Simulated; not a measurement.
SiCl3 on the (111) surface of silicon (2x2 Si adatom at T4; a constructed slab, bottom: 4 H on 4 bottom sites), one in a cell of 52 Å², energies for each. Energies are against SiCl4(g) − ½ Cl2(g), without zero-point or thermal terms; each row is named by its start (#2, #3: further inequivalent places of a kind).

Level of theory: PBE (plane waves to 420 eV, PAW).

Model: 41-atom slab, 12.9 Å thick at the start with caps and adatoms under the adsorbate (thin: gaps and levels are the slab's own), 3x3x1 mesh, Fermi-Dirac 0.01 eV, dipole correction, 20 atoms held, the rest relaxed; each run with such symmetry as its start has; spin-polarised, no spin-orbit, no U, no dispersion correction.

A negative adsorption energy means that the adsorbate is more stable on the surface than in its reference. Starts that drift may end in the same place. Heights count from the host atoms within 0.3 Å of the top one. Moments of ungapped slabs depend on the mesh.

| starting site | E_ads (eV) | height (Å) | nearest host atom (Å) | bonded to | change of the vacuum step (eV) | lateral drift (Å) | moment (μB) |
|---|---|---|---|---|---|---|---|
| top Si | ___ | 2.36 | Si 2.36 | Si | 0.51 | 0.0 | 1.0 |
| top Si #2 | 0.73 | 1.02 | Si 2.37 | Si | 0.42 | 0.0 | 1.0 |
| over Si at depth 1.3 Å (the adsorbate broke or entered a bond of the host) | 0.98 | 0.78 | Si 2.36 | Si | 0.32 | 0.1 | 0.8 |
| bridge Si-Si (span 4.5 Å) (the adsorbate came apart) | 0.31 | 0.49 | Si 2.35 | 2 Si | 0.56 | 1.5 | 1.0 |

Problem. Fill in the missing entries.

Solution. 
- top Si, E_ads (eV): 1.01
